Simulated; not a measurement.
## By hand: formation energy of TiB2 (P6/mmm) from the elements

Consider the formation energy of TiB2 (P6/mmm) from the elements. Reaction: 2 B (R-3m) + Ti (hcp) → TiB2 (P6/mmm). A negative value means that the right-hand side lies lower. The value is per atom of the solid.

TiB2 (P6/mmm), 3 atoms in the cell; spin state with PBE: run without spin. Conventional cell: a = b = 3.032 Å, c = 3.224 Å, α = β = 90.00°, γ = 120.00°.

The program with PAW potentials; structures come from PBE relaxations, nuclei static, no net charge. The program runs with its PAW set soft_1. A dispersion term (D3(BJ), or D4 for r2SCAN) was computed beside these levels and is taken off wherever the name lacks it. Space groups of crystals are read within 0.01 Å.

Total energies of the cells in eV, at zero smearing width. They compare only within one column; the weights balance every element.

```tsv
cell	atoms	weight	PBE
TiB2 (P6/mmm)	3	+6	-2814.69724
B (R-3m)	12	−1	-1870.99274
Ti (hcp)	2	−3	-4999.33461
```

PBE: 6 × (-2814.69724) − (-1870.99274) − 3 × (-4999.33461) = -19.187 eV; dividing by 18 atoms gives -1.07 eV/atom.

What follows from the PBE value: A formula unit of TiB2 has 3 atoms, so it forms with -1.0659 × 3 = -3.198 eV, or -308.6 kJ/mol at 96.485 kJ/mol per eV.
